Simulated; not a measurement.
Step 2 of the relaxation of C vacancy in hexagonal diamond (lonsdaleite, P6_3/mmc), charge +1: positions (Å) and forces (eV/Å). Computed with PBE, PAW (plane waves to 420 eV). 2×2×2 Γ-centred k-points, spin-polarised from a moment of 1 μB. The relaxation began from the geometry relaxed at the charge before, with small random moves.

```
127
Lattice="10.0462 0.0000 0.0000 -5.0231 8.7003 0.0000 0.0000 0.0000 8.3607" Properties=species:S:1:pos:R:3:forces:R:3 pbc="T T T"
C     -0.0130     1.4816     1.9611    0.5930   -1.1440    0.1017
C      1.2680     0.7205     2.3558   -1.0851    0.7337   -0.1745
C      1.2644     0.7267     3.9274   -0.3352   -0.2968    0.4321
C     -0.0126     1.4504     4.4605    0.4381    0.2038   -0.0730
C     -0.0032     1.4559     6.0207    0.1042   -0.4085   -0.0103
C      1.2683     0.7129     6.5467    0.0617    0.1788   -0.2616
C      1.3658     0.6666     8.0370   -0.2483   -0.6162    0.0089
C     -1.2464     3.6158     0.2587   -0.3538   -0.5530    0.2409
C     -1.2715     3.6359     1.8278    0.7128   -0.3814   -0.0808
C     -0.0009     2.8889     2.3569   -0.2123    1.1143   -0.1848
C     -0.0124     2.9175     3.9352    0.4875   -0.4132    0.1462
C     -1.2570     3.6265     4.4448   -0.2748    0.2753   -0.1557
C     -1.2656     3.6397     5.9964    0.1155   -0.6251    0.5387
C      0.0205     2.9041     6.5472   -1.0139    0.2885    0.0709
C      0.0004     3.0222     8.0477    0.1675   -0.0919    0.1673
C     -2.5155     5.7831     0.2667   -0.2618    0.4812   -0.0542
C     -2.5137     5.8002     1.8294   -0.0371   -0.1045   -0.0170
C     -1.2565     5.0738     2.3539   -0.0614    0.1457   -0.0454
C     -1.2575     5.0779     3.9185    0.0063    0.0018    0.0485
C     -2.5138     5.8008     4.4439   -0.0183   -0.0786   -0.0165
C     -2.5193     5.8010     6.0092    0.0912   -0.0944   -0.0360
C     -1.2605     5.0752     6.5357   -0.0612    0.2207   -0.2281
C     -1.2653     5.0750     8.0881    0.4958    0.4858    0.0970
C     -3.7749     7.9768     0.2665   -0.4443    0.7078    0.1733
C     -3.7686     7.9924     1.8415    0.1178   -0.7660   -0.4531
C     -2.5062     7.2449     2.3584   -0.2504    0.2972   -0.1222
C     -2.5101     7.2457     3.9215   -0.0045    0.0505    0.0157
C     -3.7688     7.9660     4.4477    0.0062    0.2729   -0.3014
C     -3.7674     7.9647     6.0014   -0.2901    0.0596    0.2317
C     -2.5198     7.2471     6.5380    0.2700    0.0205   -0.1857
C     -2.5169     7.2507     8.0926    0.4850   -0.5477    0.1064
C      2.4873     1.4375     0.2604   -0.0670    0.8509    0.4430
C      2.4977     1.4399     1.8388    0.6321    0.2230   -0.4955
C      3.7664     0.7198     2.3568   -0.0928    0.0817   -0.0914
C      3.7671     0.7230     3.9212    0.0121   -0.0525   -0.0354
C      2.5084     1.4457     4.4476    0.2469    0.2969   -0.2945
C      2.5226     1.4566     5.9921   -0.3354   -0.1404    0.6109
C      3.7700     0.7249     6.5340   -0.0504    0.0349   -0.1157
C      3.7652     0.7253     8.0907    0.4188   -0.3249    0.0656
C      1.2627     3.5930     0.2663   -0.8897    0.5008    0.3003
C      1.2565     3.6351     1.8309    0.0573   -0.8111   -0.0041
C      2.5246     2.8987     2.3493   -0.7176   -0.0613    0.2372
C      2.5116     2.9012     3.9243    0.0382   -0.0844   -0.2563
C      1.2581     3.6272     4.4461   -0.1780   -0.0657   -0.0316
C      1.2610     3.6154     6.0128    0.2050    0.5430   -0.2870
C      2.5106     2.9050     6.5237    0.1513   -0.1355    0.3741
C      2.4966     2.9132     8.1041    0.8065   -0.8476   -0.5604
C      0.0058     5.7975     0.2648   -0.4995   -0.0791   -0.1089
C      0.0003     5.7970     1.8294    0.0090   -0.0156    0.0264
C      1.2564     5.0660     2.3499   -0.0701    0.4133    0.1210
C      1.2555     5.0766     3.9204    0.0128   -0.0676   -0.0119
C     -0.0010     5.7998     4.4430   -0.0210    0.0176    0.0268
C     -0.0057     5.8028     6.0091    0.1176   -0.1229   -0.0270
C      1.2556     5.0800     6.5385   -0.1573   -0.1353   -0.2335
C      1.2466     5.0880     8.0853    0.4425    0.0499    0.2693
C     -1.2622     7.9693     0.2645    0.0746    0.2580   -0.0056
C     -1.2519     7.9706     1.8326   -0.1921    0.0262   -0.0465
C     -0.0030     7.2476     2.3559    0.1674   -0.0566   -0.0232
C      0.0006     7.2492     3.9216   -0.1223    0.0399   -0.0189
C     -1.2585     7.9750     4.4471    0.0807   -0.0532   -0.0533
C     -1.2579     7.9762     6.0096   -0.1080   -0.0759    0.0264
C     -0.0064     7.2493     6.5317    0.1424    0.0365    0.1317
C     -0.0037     7.2489     8.0980    0.0366   -0.0941   -0.0476
C      5.0238     1.4597     0.2660   -0.2059   -0.1761    0.0388
C      5.0203     1.4506     1.8312   -0.0283   -0.0021   -0.0807
C      6.2718     0.7216     2.3539    0.3368    0.1452   -0.1502
C      6.2781     0.7247     3.9185   -0.0552    0.0162   -0.0172
C      5.0221     1.4499     4.4412   -0.0043   -0.0130    0.1019
C      5.0212     1.4506     6.0093    0.0212   -0.0019   -0.0587
C      6.2728     0.7223     6.5368    0.1272    0.1603   -0.1256
C      6.2737     0.7224     8.0938   -0.2340   -0.3670    0.0549
C      3.7632     3.6260     0.2656   -0.0914   -0.0151    0.0533
C      3.7638     3.6191     1.8335    0.3422    0.2844   -0.2414
C      5.0239     2.9009     2.3509   -0.0773   -0.1254    0.1208
C      5.0200     2.8987     3.9178    0.0952    0.0391   -0.0896
C      3.7699     3.6254     4.4419   -0.1523    0.0404    0.0463
C      3.7667     3.6275     6.0071   -0.0925   -0.0403   -0.0009
C      5.0138     2.9007     6.5310    0.0947   -0.0335    0.0746
C      5.0165     2.9011     8.0989    0.1052   -0.0002   -0.0839
C      2.5225     5.8113     0.2664   -0.2103   -0.6514    0.0240
C      2.5109     5.7973     1.8293    0.0743    0.1084    0.0058
C      3.7680     5.0771     2.3521   -0.1108   -0.1084    0.0810
C      3.7667     5.0771     3.9182   -0.0613   -0.0861   -0.1010
C      2.5098     5.8000     4.4407   -0.0104   -0.0510    0.1086
C      2.5095     5.7952     6.0087    0.0859    0.1730   -0.0547
C      3.7666     5.0731     6.5340   -0.0775   -0.0323   -0.0623
C      3.7676     5.0741     8.0970   -0.0090    0.1186    0.1009
C      1.2564     7.9648     0.2675   -0.0054    0.4512   -0.0555
C      1.2539     7.9719     1.8320   -0.1348    0.0010    0.0214
C      2.5034     7.2493     2.3567    0.3271    0.1216   -0.1203
C      2.5077     7.2499     3.9222   -0.0094   -0.0323   -0.0299
C      1.2531     7.9761     4.4438    0.0584   -0.0036    0.0470
C      1.2535     7.9748     6.0105   -0.0206   -0.0096   -0.0715
C      2.5113     7.2503     6.5273   -0.0897   -0.1785    0.3529
C      2.5122     7.2466     8.1043   -0.3568    0.1305   -0.5998
C      7.5481     1.4447     0.2810    0.5269    0.4917   -0.9085
C      7.5382     1.4506     1.8113   -0.2196    0.1694    0.9672
C      8.7931     0.7463     2.3606   -0.0643   -0.4884   -0.6756
C      8.7827     0.7304     3.9251   -0.0970   -0.3584    0.5103
C      7.5348     1.4541     4.4395   -0.1530    0.0707    0.0031
C      7.5311     1.4579     6.0041   -0.2289   -0.0401    0.1216
C      8.7709     0.7204     6.5483    0.2956    0.0016   -0.1337
C      8.6924     0.6630     8.0399   -0.3568    0.0962    0.4172
C      6.2826     3.6204     0.2586   -0.4609    0.2387    0.1345
C      6.2783     3.6212     1.8282   -0.1224    0.2779   -0.1199
C      7.5307     2.9135     2.3475   -0.0472   -0.4760   -0.1725
C      7.5329     2.9056     3.9094   -0.0536   -0.0914    0.2715
C      6.2739     3.6269     4.4378    0.0288   -0.0279    0.0326
C      6.2620     3.6278     6.0016    0.3989   -0.0946    0.1429
C      7.5217     2.9023     6.5389    0.1682    0.1518   -0.6290
C      7.5202     2.9103     8.0804    0.5774   -0.5260    0.5618
C      5.0218     5.8042     0.2611   -0.0509   -0.1977    0.1423
C      5.0205     5.8027     1.8294    0.1110   -0.0179   -0.0816
C      6.2750     5.0762     2.3506    0.0484   -0.0412    0.0155
C      6.2745     5.0765     3.9149    0.0345   -0.0329    0.0214
C      5.0187     5.7983     4.4370    0.0710    0.0107    0.1209
C      5.0183     5.7882     6.0048    0.0503    0.4605    0.0401
C      6.2749     5.0745     6.5294   -0.1181   -0.0623    0.0900
C      6.2715     5.0724     8.0993    0.1661    0.0103   -0.0916
C      3.7863     7.9893     0.2718    0.1136    0.2644   -0.1374
C      3.7650     7.9811     1.8191    0.2006    0.1863    0.7044
C      5.0240     7.2521     2.3592   -0.1703    0.1916   -0.4179
C      5.0202     7.2489     3.9111   -0.0378    0.0005    0.4402
C      3.7634     7.9665     4.4538    0.1183    0.3787   -0.6826
C      3.7692     7.9664     5.9986   -0.0608    0.0899    0.3799
C      5.0183     7.2461     6.5330    0.1093   -0.1145   -0.0996
C      5.0184     7.2468     8.0973    0.2399    0.0499   -0.1192
```

The cell's energy here lies 0.31 eV above the relaxed end, reached after 8 steps.
